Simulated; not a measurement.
In2HgTe4, response to strain

The reference is In₂HgTe₄ (space group I-4, No. 82; a = 6.231 Å, c = 12.405 Å). Axes: x, y, z lie along a, b, c of the conventional cell.

Strains are applied to the cell and any free atomic positions relax; under biaxial strain the out-of-plane vector relaxes too.

Method: PBEsol (plane waves to 420 eV, PAW, spin-orbit coupling left out).

Notes on the quantities. energy relative to the base: free energy F.

| biaxial strain, plane normal [001], relaxed out of plane (%) | energy relative to the base (meV/atom) |
|---|---|
| -3 | 7.6 |
| -2.25 | ? |
| -1.5 | 1.8 |
| -0.75 | 0.4 |
| 0 | 0.0 |

Q: Fit ΔE = Aε² + Bε³ (ε in %) to the rows shown and predict the withheld row.

A: Least squares on the printed values gives A = 0.744 and B = -0.033 meV/atom (largest residual 0.0 meV/atom); this predicts 4.1 meV/atom, and the run gives 4.1 meV/atom, in agreement.

Whether these cells are dynamically stable was not tested.

The program is a code for electronic structure.
